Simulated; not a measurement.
Start of a relaxation of Zn(O,Se) alloy cell Zn8O7Se (wurtzite start), prepared with a machine-learned potential:

```xyz
16
Lattice="6.7722 0.0000 0.0000 0.0000 5.8649 -0.0033 0.0000 -0.0030 5.4410" Properties=species:S:1:pos:R:3 pbc="T T T"
Zn     0.0000     2.0523     0.0435
Zn     3.3861     1.5866     0.0385
Zn     1.4387     5.0307     0.0759
Zn     5.3336     5.0307     0.0759
Zn     1.6576     0.9903     2.7582
Zn     5.1146     0.9903     2.7582
Zn     3.3861     3.8893     2.2821
Zn     0.0000     3.9018     2.7615
O      0.0000     1.9888     2.0793
O      3.3861     1.7874     2.0496
O      1.5901     4.9461     2.0684
O      5.1821     4.9461     2.0684
O      1.5706     0.9970     4.7735
O      5.2016     0.9970     4.7735
Se     3.3861     3.8715     4.7372
O      0.0000     3.8916     4.7610
```

Calculation: PBE (plane waves to 420 eV, PAW). Spin–orbit coupling is left out. Its k-point mesh 3×4×4, Fermi–Dirac width 0.01 eV.

Held fixed: nothing of the cell; free forces relaxed under 0.03 eV/Å.

Q: What does it relax into, and how much energy is released?

A: The energy falls by 0.034 eV, and the end has space group Pm, which the start had and the run cannot lower.

```xyz
16
Lattice="6.7574 0.0000 0.0000 0.0000 5.8306 -0.0126 0.0000 -0.0117 5.4369" Properties=species:S:1:pos:R:3 pbc="T T T"
Zn     0.0000     2.0305     0.0517
Zn     3.3787     1.5815     0.0510
Zn     1.4534     4.9944     0.0622
Zn     5.3040     4.9944     0.0622
Zn     1.6653     0.9780     2.7588
Zn     5.0920     0.9780     2.7588
Zn     3.3787     3.8720     2.2579
Zn     0.0000     3.8813     2.7501
O      0.0000     1.9635     2.0843
O      3.3787     1.8126     2.0417
O      1.6107     4.8984     2.0446
O      5.1467     4.8984     2.0446
O      1.5895     0.9829     4.7836
O      5.1679     0.9829     4.7836
Se     3.3787     3.8434     4.7054
O      0.0000     3.8709     4.7604
```
